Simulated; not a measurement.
## F on the (111) surface of silicon (2x2 Si adatom at T4; a constructed slab, bottom: 4 F on 4 bottom sites), one in a cell of 52 Å², started at the site 'bridge Si-Si (span 4.5 Å)'

The numbers are results of r2SCAN, at the PBE geometry and the start's symmetry (plane waves to 500 eV, PAW), not measurements.

Slab: 38 atoms, 13.0 Å thick at the start with caps and adatoms under the adsorbate (thin: gaps and levels are the slab's own); k 3x3x1, smearing 0.01 eV, dipole-corrected; single point; on the structure that PBE left under its start's symmetry; spin-polarised, ending with about 1.0 μB a cell; orders that need a larger cell were not tried, no spin-orbit, no U, no dispersion correction. The program's check for a lower electronic state was not made. At the end it is bonded to Si. In PBE this state lies 0.09 eV over the lowest of the starts that converged ('top Si #2').

```yaml
adsorption energy against ½ F2(g) at the same level: -4.71 eV
gap_of_the_slab_on_its_k_mesh: 0.46 eV
highest_filled_level_below_the_top_vacuum_level: 5.29 eV
change_of_the_step_from_the_bottom_to_the_top_vacuum_level_against_the_clean_slab: 0.33 eV
height of the binding atom over the mean of the host atoms within 0.3 Å of the top one: 1.620 Å
magnetic_moment_of_the_cell: 1.00 μB
nearest_host_atoms_of_the_binding_atom: Si at 1.62 Å, Si at 3.65 Å, Si at 3.65 Å
note: in the relaxation the adsorbate left its starting site by 2.2 Å
```

A negative adsorption energy means that the adsorbate is more stable on the surface than in its reference.
